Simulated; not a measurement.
**CdTe, response to strain**

The reference is CdTe in the zinc blende structure (space group F-43m, No. 216; a = 6.4086 Å). Axes: x, y, z lie along the cube axes.

Strains are applied to the cell and any free atomic positions relax.

Level of theory: LDA (plane waves to 420 eV, PAW, scalar-relativistic without spin-orbit coupling).

```csv
variant,band gap,shortest interatomic distance,electron mass
base,0.61 eV,2.775 Å,0.050 mₑ (at Γ)
uniaxial strain ε_zz = −3.00 %,0.64 eV,2.748 Å,"0.053 mₑ along z, 0.057 mₑ across (at Γ)"
uniaxial strain ε_zz = −2.50 %,0.63 eV,2.752 Å,"0.052 mₑ along z, 0.056 mₑ across (at Γ)"
uniaxial strain ε_zz = −2.00 %,0.63 eV,2.757 Å,"0.052 mₑ along z, 0.055 mₑ across (at Γ)"
uniaxial strain ε_zz = −1.50 %,0.62 eV,2.761 Å,–
uniaxial strain ε_zz = −1.00 %,0.62 eV,2.766 Å,0.052 mₑ (at Γ)
uniaxial strain ε_zz = −0.50 %,0.62 eV,[?],[?]
uniaxial strain ε_zz = +0.50 %,0.59 eV,2.780 Å,0.050 mₑ (at Γ)
uniaxial strain ε_zz = +2.50 %,0.51 eV,2.798 Å,"0.049 mₑ along z, 0.044 mₑ across (at Γ)"
uniaxial strain ε_zz = +3.00 %,0.49 eV,2.803 Å,"0.048 mₑ along z, 0.043 mₑ across (at Γ)"
```

### Question
What belongs in the blanks?

### Answer

- uniaxial strain ε_zz = −0.50 %, shortest interatomic distance: 2.770 Å
- uniaxial strain ε_zz = −0.50 %, electron mass: 0.051 mₑ (at Γ)

With Te present, leaving out spin-orbit coupling can change the band edges. Masses are band curvatures over ±0.01 Å⁻¹ around the edge. Whether these cells are dynamically stable was not tested.

The program is a code for electronic structure.
